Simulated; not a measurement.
A periodic model of molten Si30N44Ge3: The frame is taken from the liquid, at a set temperature of 3300 K (mean kinetic temperature of the stretch 3530 K), run with the CHGNet potential and a short-range wall. N atoms were pushed apart under 1.9 Å during the dynamics, to hinder bonds among them. The volume is set by the preparation, not predicted. It is a model cell: composition and starting density were chosen by hand, and all elements were melted together. Levels lie close to the Fermi energy in this frame, and no moments were tried. The stretch lasted under a few ps.

```xyz
77
Lattice="9.5960 0.0000 0.0000 0.0000 9.5960 0.0000 0.0000 0.0000 9.5960" Properties=species:S:1:pos:R:3 pbc="T T T"
Si     3.6571     6.7461     6.1899
Si     0.2927     3.8504     0.5693
Si     4.4735     8.7596     8.9474
Si     7.9080     3.1840     8.8771
Si     3.1224     5.4685     8.8525
Si     0.2345     0.9025     9.0662
Si     3.0798     1.4828     1.5302
Si     1.2179     5.8528     2.8078
Si     8.8533     2.3160     6.6397
Si     6.3772     6.9066     5.7502
Si     7.0484     5.1154     3.1257
Si     4.3645     2.8188     9.0850
Si     1.1294     7.8294     8.3752
Si     6.3673     4.0442     7.0314
Si     5.1994     6.2042     3.3667
Si     7.5485     2.2051     4.1406
Si     5.0876     8.6613     1.4212
Si     8.2341     6.4025     8.3936
Si     0.9390     0.7713     2.2582
Si     1.7998     3.8306     5.0236
Si     1.7766     7.8925     4.1333
Si     9.1949     0.0818     3.9353
Si     1.2153     7.9727     1.4096
Si     3.7044     4.2951     2.3300
Si     7.7026     9.0258     1.4296
Si     5.7977     0.3488     4.2282
Si     2.3996     1.5511     4.3309
Si     9.3180     7.5589     6.2749
Si     7.2611     8.8142     8.4463
Si     9.4102     5.2320     5.6589
N      2.1480     2.0412     5.7716
N      2.0402     2.1191     2.8126
N      6.2426     2.9732     8.4490
N      7.4635     7.5511     0.1787
N      0.2035     2.0416     7.9391
N      4.0323     0.7968     3.7943
N      9.4104     3.6630     5.5667
N      2.7606     4.5209     3.6462
N      5.6177     8.9536     5.5010
N      6.6427     9.5487     2.6445
N      0.0920     2.0887     0.9017
N      6.6701     5.9887     7.1226
N      8.8144     1.4383     5.0930
N      2.7235     8.0479     0.1033
N      4.7649     7.0551     1.8629
N      2.8687     7.8027     5.3612
N      3.9361     3.0894     1.2389
N      4.4947     0.6306     2.3744
N      0.0157     7.3003     9.4119
N      4.2092     4.2664     8.3569
N      7.4642     5.8536     4.7706
N      7.3157     2.6166     6.7141
N      9.4995     8.0372     4.6325
N      5.7426     0.0206     7.9018
N      5.5753     4.6719     2.0866
N      2.1403     4.4850     6.9726
N      8.5048     4.3449     2.7348
N      8.2860     8.2650     7.4179
N      9.3773     9.1780     2.1146
N      4.7691     5.7679     5.0132
N      8.5328     4.7241     8.9903
N      1.0435     9.0559     7.1546
N      0.7927     5.6754     4.4880
N      4.2167     6.9435     8.0179
N      2.2355     7.3694     2.7165
N      3.1733     4.2677     6.3129
N      8.0972     0.4278     0.0273
N      6.8479     3.5428     4.3097
N      3.1426     1.6325     8.7931
N      1.5049     0.3401     0.6342
N      9.5751     6.0976     7.2690
N      1.9087     5.0638     0.7015
N      0.1379     4.6523     2.0108
N      1.4078     0.1000     3.8372
Ge     2.2211     1.0983     7.4555
Ge     5.1882     1.0330     6.4429
Ge     6.1199     5.9089     0.5869
```

Calculation: PBE, scalar-relativistic without spin-orbit coupling (plane waves to 420 eV, PAW). Sampling: the zone centre alone; Fermi-Dirac width 0.1 eV; no spin polarisation. One k-point is coarse where levels lie close to the Fermi energy, as here: forces can move by some tenths of an eV/Å on a denser mesh.

### Question
What static pressure (without the ions' kinetic part) does the frame have on this sampling and cutoff?

### Answer
5.34 GPa

### Question
List the forces that the calculation returns.

### Answer

```tsv
atom	Fx	Fy	Fz
Si1	3.47	-1.70	1.42
Si2	2.10	0.56	-0.64
Si3	-1.97	-1.69	-3.52
Si4	-1.25	-2.22	0.56
Si5	-0.58	0.92	0.49
Si6	-3.56	-1.26	6.05
Si7	1.97	2.38	-1.16
Si8	1.79	-5.09	0.07
Si9	4.35	0.73	-5.50
Si10	-0.63	-0.70	-2.71
Si11	2.75	-4.56	3.13
Si12	1.38	0.97	1.66
Si13	4.82	0.91	0.33
Si14	-1.53	1.52	-0.44
Si15	-2.59	1.53	-1.16
Si16	2.46	-5.28	0.08
Si17	0.21	1.62	4.40
Si18	0.46	0.51	0.66
Si19	0.66	5.32	-2.22
Si20	-0.93	1.64	0.81
Si21	-3.29	3.91	7.01
Si22	-0.52	-1.98	4.09
Si23	0.71	0.78	-4.88
Si24	0.68	-0.31	-1.82
Si25	1.87	0.73	-1.28
Si26	0.04	1.31	-4.04
Si27	3.03	-6.62	-5.11
Si28	-0.16	3.86	-0.74
Si29	-2.68	4.55	3.91
Si30	-4.21	2.46	1.13
N31	-0.44	2.43	3.24
N32	-1.38	0.44	-2.99
N33	-2.92	0.35	3.88
N34	-2.55	0.90	0.97
N35	1.43	1.24	-1.41
N36	3.06	-0.80	-0.05
N37	2.38	-3.75	1.56
N38	-0.89	0.50	-0.39
N39	1.58	-4.10	0.72
N40	0.71	-2.07	-0.45
N41	-0.08	2.95	-1.23
N42	1.87	-3.07	3.74
N43	-0.80	-3.21	-2.32
N44	-2.03	-0.67	-2.13
N45	1.02	-0.34	1.43
N46	-1.84	1.48	-0.68
N47	-0.40	-4.41	-2.73
N48	-5.12	0.07	-2.31
N49	1.64	-0.23	3.74
N50	-0.18	2.16	0.06
N51	0.87	1.99	0.68
N52	-2.67	1.54	-0.05
N53	-0.02	0.01	0.94
N54	-0.81	-2.26	3.88
N55	-1.05	0.85	3.20
N56	1.73	0.63	-0.17
N57	2.33	0.38	-2.91
N58	0.88	-2.82	-4.39
N59	-3.61	-3.54	2.14
N60	0.90	3.47	1.62
N61	0.63	-1.05	1.76
N62	0.75	0.47	1.97
N63	3.15	1.15	-1.86
N64	-1.63	0.02	-1.44
N65	-1.68	-2.79	-4.65
N66	-2.56	0.97	-0.39
N67	-0.77	-1.17	-2.83
N68	-3.77	6.16	-0.26
N69	3.16	0.36	2.53
N70	2.16	-0.53	2.08
N71	1.20	0.76	-4.70
N72	2.55	0.19	-1.85
N73	-3.74	1.76	5.19
N74	1.12	-0.37	0.13
Ge75	-1.39	-0.96	-4.10
Ge76	0.31	-0.11	0.98
Ge77	-1.96	0.22	-0.74
```
(forces in eV/Å)
